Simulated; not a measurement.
Model: cubic HfO2(111), 2x2 cell, 3 O-Hf-O trilayers, lowest trilayer fixed; cell 7.2 x 7.2 Å at 60°; about 8 Å thick over the host's atoms, 12 atoms held. Computed with PBE-D3(BJ) (plane waves to 420 eV, PAW). Sampling: 2x2x1 k points. The slab states were run without spin polarisation. No spin-orbit coupling. Slab thickness, cell and mesh are as stated and are not converged limits. No zero-point or entropy terms are included. Each state was relaxed from one prepared geometry.

One F2 a cell is brought to cubic HfO2(111). Relaxed result near the molecule:

```
atom   x (Å)   y (Å)   z (Å)
-----  -----  ------  ------
O(1)   5.272   0.144   9.030
O(2)   3.295   4.114   8.457
O(3)   7.331   4.166   8.379
Hf(5)  3.489  -0.075   7.657
Hf(7)  5.329   3.258   8.182
O(8)   3.909   1.967   7.095
O(9)   6.744   1.908   7.318
O(10)  5.285   5.020   7.124
F(a0)  5.205   1.464   9.720
F(a1)  5.366   3.767  10.053
```

**Question.** What is the energy change on arrival against the free F2 and the slab before, and how much of it is dispersion?

**Answer.** -2.87 eV (negative: bound); the D3 term gives -0.11 eV of it. Bonds to the surface: O(1)-F(a0) 1.49 Å, Hf(7)-F(a0) 2.37 Å, Hf(7)-F(a1) 1.94 Å. A bond of the molecule or of the site has already stretched, broken or formed on arrival.

The cubic phase is not the stable one at low temperature (that is monoclinic); the slab is cut from it, its cell and bottom layer are held, and the free layers may rumple.
